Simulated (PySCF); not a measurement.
PySCF 2.14.0, B3LYP/def2-svp: In2(mu-NH2)2(F)4 ([NH2][In]([F])[F].[NH2][In]([F])[F]), 12 atoms. The geometry is a generated start, not checked to be a minimum at this level.

```
Property                                                   Value
-------------------------------  -------------------------------
task                                         energy and gradient
method                                                     b3lyp
basis                                                   def2-svp
mol.max_memory                                           7000 MB
mf.init_guess                                    minao (default)
mf.DIIS                                          CDIIS (default)
mf.diis_space                                        8 (default)
mf.conv_tol                                      1e-09 (default)
mf.grids.level                                       3 (default)
effective core potentials        those of the basis set, past Kr
basis functions (reference run)                              156
grid points (reference run)                               167832
```

```xyz
12

In     1.5627    -0.0099     0.0458
In    -1.5619     0.0109    -0.0935
N      0.0098     1.5171    -0.0198
H      0.0556     2.1077    -0.8487
H     -0.0212     2.1212     0.7986
F      2.3028    -0.1170     1.8347
F      2.5419     0.0692    -1.6268
N     -0.0120    -1.5103     0.0274
H     -0.0351    -2.0260     0.9062
H      0.0022    -2.1867    -0.7341
F     -2.5278     0.0373     1.5844
F     -2.3171    -0.0135    -1.8740
```
Charge 0, spin multiplicity 1.

The reference run uses exact four-centre integrals. Each setting ran once; only counts and results are compared.

Settings tried, all else as in the reference:
- density fitting
- density fitting, auxbasis = def2-universal-jfit
- density fitting of J alone, exact K
- density fitting, auxbasis = autoaux

**Question.** Which settings reproduce the reference to 1.0 meV/atom in energy, 10 meV/Å in forces (largest component)?

**Answer.** Within it: density fitting; density fitting, auxbasis = autoaux; density fitting of J alone, exact K. Outside: density fitting, auxbasis = def2-universal-jfit.

```tsv
setting	energy against the reference	difference in forces (largest component)
density fitting	−0.11 meV/atom	0.41 meV/Å
density fitting, auxbasis = autoaux	+0.20 meV/atom	2.8 meV/Å
density fitting of J alone, exact K	−0.43 meV/atom	0.20 meV/Å
density fitting, auxbasis = def2-universal-jfit	+2200 meV/atom	1400 meV/Å
```

Total energies are compared; such shifts often cancel in part in energy differences. def2-universal-jfit is made for Coulomb alone and misses functions that exchange needs. Also tried and not ranked: density fitting, auxbasis = def2-universal-jkfit (same energy as a listed run); COSX exchange (sgx_fit, pjs) with fitted J, mf.with_df.grids_level_i = 1, mf.with_df.grids_level_f = 1 (gradient came out as NaN); COSX exchange (sgx_fit, pjs) with fitted J, mf.with_df.grids_level_i = 1, mf.with_df.grids_level_f = 2 (default) (gradient came out as NaN); COSX exchange (sgx_fit, pjs) with fitted J, mf.with_df.grids_level_i = 1, mf.with_df.grids_level_f = 3 (gradient came out as NaN); COSX exchange (sgx_fit, pjs) with fitted J, mf.with_df.grids_level_i = 1, mf.with_df.grids_level_f = 4 (gradient came out as NaN). The tolerance is a choice made for this comparison.
